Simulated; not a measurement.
The starting structures come from a database of crystals and need not be the phases stable at ambient conditions.

By PBEsol, the system below comes out a metal.

The ballistic (Sharvin) conductance counts the channels at the Fermi level: G/A = (e²/h) × channels of both spins per area.

```yaml
crystal:
  lattice:
    - [3.72695, 0.00000, 0.00000]
    - [0.00000, 3.72695, 0.00000]
    - [0.00000, 0.00000, 3.72695]
  atoms:
    - { symbol: Zn, position: [0.00000, 0.00000, 0.00000] }
    - { symbol: Co, position: [0.00000, 0.50000, 0.50000] }
    - { symbol: Co, position: [0.50000, 0.00000, 0.50000] }
    - { symbol: Co, position: [0.50000, 0.50000, 0.00000] }
    - { symbol: C, position: [0.50000, 0.50000, 0.50000] }
```

Space group of this cell: Pm-3m, anti-perovskite. The cell is taken as given; by PBEsol its mean pressure is -8.0 GPa.

The converged state is a weak ferromagnet: about 0.36 μB on each Co, 1.04 μB per cell in total.

The current flows along the normal of the first two printed cell vectors, the (001) plane of the conventional cell. No spin-orbit coupling; the value is a mean over 0.1 eV about the Fermi level. The run is spin-polarised; the ferromagnetic order is imposed and was not compared with others.

Task: Predict the ballistic conductance per area from PBEsol.

Result: 0.57 × 10¹⁵ S/m² for both spins, 0.097 from spin up and 0.47 from spin down (polarisation -66 %).
